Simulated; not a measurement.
**Point defects in BaTiO3**

Base system: a 15-atom supercell of BaTiO$_{3}$ in the cubic perovskite structure (space group Pm-3m, No. 221) at its relaxed geometry.

```
CELL_PARAMETERS angstrom
      3.96988    -3.96988    -3.96988
      0.00000     3.96988    -3.96988
      3.96988     0.00000     3.96988
ATOMIC_POSITIONS crystal
  Ba 0.00000 0.00000 0.00000
  Ba 0.66667 0.66667 0.33333
  Ba 0.33333 0.33333 0.66667
  Ti 0.83333 0.33333 0.66667
  Ti 0.50000 0.00000 0.00000
  Ti 0.16667 0.66667 0.33333
  O  0.66667 0.16667 0.33333
  O  0.33333 0.83333 0.66667
  O  0.00000 0.50000 0.00000
  O  0.00000 0.50000 0.50000
  O  0.66667 0.16667 0.83333
  O  0.33333 0.83333 0.16667
  O  0.00000 0.00000 0.50000
  O  0.66667 0.66667 0.83333
  O  0.33333 0.33333 0.16667
```

One neutral defect a cell, atoms relaxed at fixed cell.

Computed with PBEsol, PAW, 420 eV (scalar-relativistic without spin-orbit coupling).

```csv
case,largest displacement of a host atom from its site in the perfect cell,pressure
perfect supercell,–,0.0 GPa
Ti interstitial (started 1.72 Å from the nearest host atom),___,14.4 GPa
"Ti vacancy, symmetric start",0.14 Å,6.5 GPa
"O on a Ba site (antisite), symmetric start",0.08 Å,-4.5 GPa
"Ti on a O site (antisite), symmetric start",0.22 Å,11.9 GPa
Ba vacancy,___,___
```

Problem. Some entries are withheld; estimate them.

Solution. 
- Ti interstitial (started 1.72 Å from the nearest host atom), largest displacement of a host atom from its site in the perfect cell: 0.46 Å
- Ba vacancy, largest displacement of a host atom from its site in the perfect cell: 0.15 Å
- Ba vacancy, pressure: -2.8 GPa

Pure BaTiO3 is non-magnetic; other spin states of the defects were not ruled out. The cell is small, so the values are those of an ordered compound at a high defect concentration; dilute-limit values will differ. A case with no gap was solved on a k-mesh chosen for an insulator, which is coarse for it. Defects with a symmetric start kept the site's symmetry and may sit on a saddle; the others started slightly shaken. No Hubbard U is applied, which can decide whether electrons or holes left by a defect localise. Spin-polarised in the final run: Ti interstitial (started 1.72 Å from the nearest host atom), Ti vacancy, O on a Ba site (antisite), Ti on a O site (antisite) and Ba vacancy; the other runs are not. The perfect supercell was held cubic, without tilts or polar distortions. The Ba vacancy, started shaken, relaxed to a polar structure (space group P3m1), so its displacements include a polar distortion of the host that the symmetric starts could not show. This is not the structure that BaTiO3 has at room temperature and ambient pressure.
